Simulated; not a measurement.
**NbC: response to strain**

The parent structure is NbC in the rock salt structure (space group Fm-3m, No. 225; a = 4.4822 Å; relaxed with 0.1 eV smearing). Axes: x, y, z lie along the cube axes.

Strains are applied to the cell and any free atomic positions relax.

The values are results of r2SCAN (PAW; 500 eV plane waves; no SOC), not measurements.

Candidates:
(a) isotropic strain −0.16 %
(b) tensor shear ε_yz = −0.90 %
(c) uniaxial strain ε_xx = −4.84 %
(d) uniaxial strain ε_zz = −3.71 %
(e) uniaxial strain ε_xx = −1.95 %

Notes on the quantities. energy relative to the base: free energy F.

Problem. Order them by energy relative to the base, highest first.

Solution. (c) uniaxial strain ε_xx = −4.84 % (+66 meV/atom), (d) uniaxial strain ε_zz = −3.71 % (+37 meV/atom), (e) uniaxial strain ε_xx = −1.95 % (+9.7 meV/atom), (b) tensor shear ε_yz = −0.90 % (+2.1 meV/atom), (a) isotropic strain −0.16 % (+0.3 meV/atom)

Stability against distortions was not tested. All final runs are without spin polarisation. An odd electron count without spin: NbC.
